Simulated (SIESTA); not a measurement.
Band structure of Ga2Pt (P1, 3 atoms in the cell).

```
CELL_PARAMETERS angstrom
      0.00000     2.96792     2.96792
      2.96792     0.00000     2.96792
      2.96792     2.96792     0.00000
ATOMIC_POSITIONS crystal
  Ga 0.74944 0.75120 0.74284
  Ga 0.22309 0.26757 0.25428
  Pt 0.02747 0.98123 0.00288
```

Computed with LDA PW92, numerical atomic orbitals DZP, PseudoDojo LDA standard norm-conserving potentials (rewritten from UPF to PSML) (SIESTA).

Settings: XC.functional = LDA; XC.authors = PW92; potentials = PseudoDojo LDA standard; PAO.BasisSize = DZP; PAO.EnergyShift = 0.005 Ry; MeshCutoff = 350 Ry; kgrid.MonkhorstPack = 6 6 6; OccupationFunction = FD; ElectronicTemperature = 1160.45 K; MaxSCFIterations = 150; SCF.Mixer.Method = Pulay; SCF.Mixer.Weight = 0.25; SCF.Mixer.History = 8; SCF.DM.Tolerance = 1.0E-04.

The starting cell comes from a database of computed structures (which also holds hypothetical and non-ambient phases and stackings), without a prior relaxation at this level. Its atoms were displaced at random from the sites of space group no. 225. Spin-orbit coupling is off. Spin polarisation is off. Values carry the incompleteness of an atom-centred basis.

Levels in eV from the Fermi level, bands 20 to 25:
| point | 20 | 21 | 22 | 23 | 24 | 25 |
|---|---|---|---|---|---|---|
| Γ | -3.30 | 0.13 | 4.73 | 4.83 | 5.14 | 5.28 |
| X | -3.12 | -2.83 | -1.73 | -1.66 | 1.73 | 4.41 |
| W | -3.04 | -2.91 | -2.66 | -0.89 | 4.71 | 5.08 |
| K | -3.50 | -2.98 | -2.04 | -0.53 | 2.69 | 6.51 |
| L | -3.25 | -3.18 | 1.16 | 1.67 | 3.11 | 3.89 |
| U | -3.52 | -2.99 | -2.02 | -0.55 | 2.72 | 6.51 |

Bands cross the Fermi level along this path, so the cell is metallic at this level.

Higher empty bands are left out: an atom-centred basis made for the valence describes them poorly.
